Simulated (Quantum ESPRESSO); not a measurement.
# Several settings converged on a (110) slab of InP (cut from a parent of space group no. 216; 8 atoms in the cell)

```xyz
8
Lattice="5.8524 0.0000 0.0000 0.0000 4.1383 0.0000 0.0000 0.0000 20.2074" Properties=species:S:1:pos:R:3 pbc="T T T"
In     0.0000     1.0346     9.0691
In     2.9262     3.1037     7.0000
In     0.0000     1.0346    13.2074
In     2.9262     3.1037    11.1383
P      1.4631     1.0346     7.0000
P      4.3893     3.1037     9.0691
P      1.4631     1.0346    11.1383
P      4.3893     3.1037    13.2074
```

Base method: LDA (PW92), PseudoDojo standard norm-conserving (LDA) pseudopotentials (plane waves; Quantum ESPRESSO).

Base settings: ecutwfc = 70 Ry; occupations = smearing; smearing = fermi-dirac; degauss = 0.00147 Ry; potentials = {In: In.upf, P: P.upf}; K_POINTS = automatic 2 3 1 0 0 0; conv_thr = 1e-11 Ry; mixing_beta = 0.4.

The count of work is k-points × plane waves × bands × iterations; it is no time. Core times come from one kind of shared machine, to one figure; runs under 30 s give none.

**The vacuum**

The mesh stays at the base's, so the ladder's end is converged at best in this setting alone.

Only quantities that move along the ladder and can be compared are tabulated; the gap is left out on so coarse a mesh.

| vacuum between outermost atoms (Å) | free energy less the last step's (meV/atom) | largest difference of a force vector from the last step's (eV/Å) | count of work / last | core time / last (rough) |
|---|---|---|---|---|
| 3.0 | -120.50 | 1.609 | 0.24 | 0.2 |
| 5.0 | 1.04 | 0.071 | 0.31 | 0.1 |
| 14.0 | 0.00 | 0.000 | 0.56 | 0.5 |
| 30.0 | 0.00 | 0.000 | 1.0 | 1 |

Smallest vacuum between outermost atoms (Å) that holds the forces within 0.01 eV/Å of the last step, with all finer ones: 14.0; the step before is off by 0.071 eV/Å.

Smallest vacuum between outermost atoms (Å) that holds the free energy within 5 meV/atom of the last step, with all finer ones: 5.0, at 0.31 of the last step's count of work and about 0.1 of the last step's time; the step before is off by 120 meV/atom.

**The k-point mesh**

Only quantities that move along the ladder and can be compared are tabulated.

| K_POINTS | free energy less the last step's (meV/atom) | largest difference of a force vector from the last step's (eV/Å) | count of work / last | core time / last (rough) |
|---|---|---|---|---|
| automatic 1 2 1 0 0 0 | 141.19 | 0.485 | 0.17 | 0.2 |
| automatic 2 3 1 0 0 0 | 35.68 | 0.035 | 0.33 | 0.4 |
| automatic 3 3 1 0 0 0 | 36.66 | 0.061 | 0.33 | 0.3 |
| automatic 5 7 1 0 0 0 | 0.00 | 0.000 | 1.0 | 1 |

Coarsest K_POINTS that holds the forces within 0.02 eV/Å: not settled: the last two steps still differ by 0.061 eV/Å, over half the tolerance, so the ladder does not show it.

Coarsest K_POINTS that holds the free energy within 5 meV/atom: not settled: the last two steps still differ by 37 meV/atom, over half the tolerance, so the ladder does not show it.

**The plane-wave cutoff**

The mesh stays at the base's, so the ladder's end is converged at best in this setting alone.

Only quantities that move along the ladder and can be compared are tabulated; the gap is left out on so coarse a mesh.

```csv
ecutwfc,free energy less the last step's (meV/atom),largest difference of a force vector from the last step's (eV/Å),count of work / last,core time / last (rough)
35 Ry,7322.22,0.017,0.19,0.1
49 Ry,378.96,0.003,0.34,0.2
70 Ry,0.43,0.000,0.54,0.5
105 Ry,0.00,0.000,1.0,1
```

Coarsest ecutwfc that holds the forces within 0.005 eV/Å of the last step, with all finer ones: 49 Ry, at 0.34 of the last step's count of work and about 0.2 of the last step's time; the step before is off by 0.017 eV/Å.

Coarsest ecutwfc that holds the free energy within 2 meV/atom of the last step, with all finer ones: 70 Ry; the step before is off by 380 meV/atom.

On the base run: the starting cell has typed, rounded lattice constants, without a prior relaxation at this level. The slab is cut from that crystal, and its faces are unrelaxed. Its lattice was rescaled by up to half a per cent. Spin polarisation is off, though cut faces can carry moments; a gap of a slab can lie between surface states. In the base run, forces exceed 1 eV/Å.
